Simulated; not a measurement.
## F on the 1x1 (100) surface of monoclinic ZrO2 (cut with top plane 2 O), one in a 1x1 cell, started at the site 'bridge O-O (span 5.2 Å)'

Host crystal: monoclinic ZrO2, with a band gap (PBE, scalar-relativistic without spin-orbit coupling).

These are r2SCAN, at the PBE geometry and the start's symmetry (plane waves to 500 eV, PAW) values and carry that method's errors.

Model: 25-atom slab, 9.4 Å thick at the start under the adsorbate (thin: gaps and levels are the slab's own), 4x4x1 mesh, Fermi-Dirac 0.01 eV, dipole correction, single point; no symmetry held, on the structure that PBE left; spin-polarised, ending with about 1.0 μB a cell, a value that depends on the mesh; orders that need a larger cell were not tried, no spin-orbit, no U, no dispersion correction. The slab shows no gap over 0.04 eV on its mesh. The program's check for a lower electronic state was not made. At the end it is bonded to Zr. In PBE it is, or lies within 0.03 eV of, the lowest of the starts that converged; the order may differ at this level.

```
Item                                                                                                                                                               Value
--------------------------------------------------------------------------------------  --------------------------------------------------------------------------------
adsorption energy against ½ F2(g) at the same level                                                                                                             -1.76 eV
work function of the top face                                                                                                                                    8.88 eV
change of the step from the bottom to the top vacuum level, against the clean slab                                                                               1.32 eV
height of the binding atom over the mean of the host atoms within 0.3 Å of the top one                                                                           0.448 Å
nearest host atoms of the binding atom                                                                                            Zr at 1.92 Å, O at 2.77 Å, O at 2.82 Å
caution                                                                                 the clean host was not checked against rearrangement in a larger or rattled cell
note                                                                                                     in the relaxation the adsorbate left its starting site by 1.1 Å
cost                                                                                                                                             roughly 23 core-minutes
```

A negative adsorption energy means that the adsorbate is more stable on the surface than in its reference.
